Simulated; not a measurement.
Lattice parameter a of LiGaO₂ (R-3m, No. 166; start mp-8002; another space group than a measured phase of this formula) at several levels of theory

No measured value is used here.

| level (code) | value (Å) |
|---|---|
| LDA | [?] |
| PBE | 2.947 |
| PBEsol | 2.913 |
| PBE-D3(BJ) | 2.921 |
| PBE-D4 | 2.924 |

### Question
Complete the blanks.

### Answer

- LDA, value (Å): 2.881

LDA, PBE, PBEsol, PBE-D3(BJ), PBE-D4: the relaxation could not lower the start's symmetry, so the cell can be a saddle point above a distorted one. The program's density-functional and Hartree–Fock values are scalar-relativistic unless marked +SOC, with PAW data made under PBE.

A start named mp-… is a Materials Project structure, which can be a computed phase never made.
